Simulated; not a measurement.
MgSe (P6₃mc, No. 186, 4 atoms in the cell; start mp-1018040; a measured phase of this formula has another space group), treated with r²SCAN+rVV10 (plane waves, PAW).

Numerical settings: plane-wave cutoff 500 eV, 12×12×6 k mesh (along the axes of the cell as run), Fermi–Dirac smearing 0.05 eV, scalar-relativistic PAW data made under PBE.

Cell (relaxed at this level):

```cif
data_Mg2Se2
_chemical_formula_sum 'Mg2 Se2'
_space_group_name_H-M_alt 'P 1'
_space_group_IT_number 1
_cell_length_a 4.20799
_cell_length_b 4.20799
_cell_length_c 6.79156
_cell_angle_alpha 90.000
_cell_angle_beta 90.000
_cell_angle_gamma 120.000
loop_
_space_group_symop_operation_xyz
  'x, y, z'
loop_
_atom_site_label
_atom_site_type_symbol
_atom_site_fract_x
_atom_site_fract_y
_atom_site_fract_z
_atom_site_occupancy
Mg1 Mg 0.66667 0.33333 0.49818 1
Mg2 Mg 0.33333 0.66667 0.99818 1
Se1 Se 0.66667 0.33333 0.87682 1
Se2 Se 0.33333 0.66667 0.37682 1
```

Problem. Give the computed band gap.

Solution. 
* **band gap**: 3.33 eV (on the SCF k mesh)

Note: the relaxation could not lower the start's symmetry, so the cell can be a saddle point above a distorted one.

Spin–orbit coupling is not included.

Computed values are for the static lattice.

The result took about 100 core-seconds (a rough figure).

A start named mp-… is a Materials Project structure, which need not be a measured phase.

The program is a quantum-chemistry and plane-wave code.
